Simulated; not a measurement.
Starting structure for H2O on the 1x1 (0001) surface of hcp Co, ferromagnetic, one in a 2x2 cell, started at the site 'top Co'.

```yaml
crystal:
  lattice:
    - [4.98583, 0.00000, 0.00000]
    - [-2.49292, 4.31786, 0.00000]
    - [0.00000, 0.00000, 25.50000]
  atoms:
    - { symbol: Co, position: [0.33333, 0.16667, 0.38286] }
    - { symbol: Co, position: [0.33333, 0.66667, 0.38286] }
    - { symbol: Co, position: [0.83333, 0.16667, 0.38286] }
    - { symbol: Co, position: [0.83333, 0.66667, 0.38286] }
    - { symbol: Co, position: [0.16667, 0.33333, 0.45946] }
    - { symbol: Co, position: [0.16667, 0.83333, 0.45946] }
    - { symbol: Co, position: [0.66667, 0.33333, 0.45946] }
    - { symbol: Co, position: [0.66667, 0.83333, 0.45946] }
    - { symbol: Co, position: [0.33333, 0.16667, 0.54054] }
    - { symbol: Co, position: [0.33333, 0.66667, 0.54054] }
    - { symbol: Co, position: [0.83333, 0.16667, 0.54054] }
    - { symbol: Co, position: [0.83333, 0.66667, 0.54054] }
    - { symbol: Co, position: [0.16667, 0.33333, 0.61714] }
    - { symbol: Co, position: [0.16667, 0.83333, 0.61714] }
    - { symbol: Co, position: [0.66667, 0.33333, 0.61714] }
    - { symbol: Co, position: [0.66667, 0.83333, 0.61714] }
    - { symbol: O, position: [0.16667, 0.33333, 0.71047] }
    - { symbol: H, position: [0.37617, 0.51166, 0.71635] }
    - { symbol: H, position: [0.19784, 0.15500, 0.71635] }
```

Computed with PBE (plane waves to 420 eV, PAW).

Slab: 19 atoms, 6.0 Å thick at the start under the adsorbate (thin: gaps and levels are the slab's own); k 7x7x1, smearing 0.1 eV, dipole-corrected; 8 atoms held, the rest relaxed; no symmetry held; spin-polarised, no spin-orbit, no U, no dispersion correction. Held atoms (counted from 1): 1, 2, 3, 4, 5, 6, 7, 8.

Which atoms move most when this structure relaxes, how far, and what energy is gained?

the energy falls by 0.046 eV. The run ends with a moment of 26.7 μB a cell. At the end it is bonded to Co. In PBE it is, or lies within 0.03 eV of, the lowest of the starts that converged. Moves over a fifth of the largest (Å, atoms counted from 1):

```json
[
 {"atom": "H18", "Δx": "0.33", "Δy": "-0.23", "Δz": "-0.08"},
 {"atom": "H19", "Δx": "-0.13", "Δy": "-0.16", "Δz": "-0.05"},
 {"atom": "O17", "Δx": "0.12", "Δy": "-0.02", "Δz": "0.05"},
 {"atom": "Co13", "Δx": "-0.01", "Δy": "0.00", "Δz": "0.09"}
]
```

Path of the relaxation:

```csv
step,E − E_final (eV),largest force component (eV/Å)
1,0.046,0.595
4,0.004,0.118
5,0.002,0.031
7,0.001,0.034
9,0.001,0.087
11,0.000,0.045
14,0.000,0.005
17,0.000,0.016
```
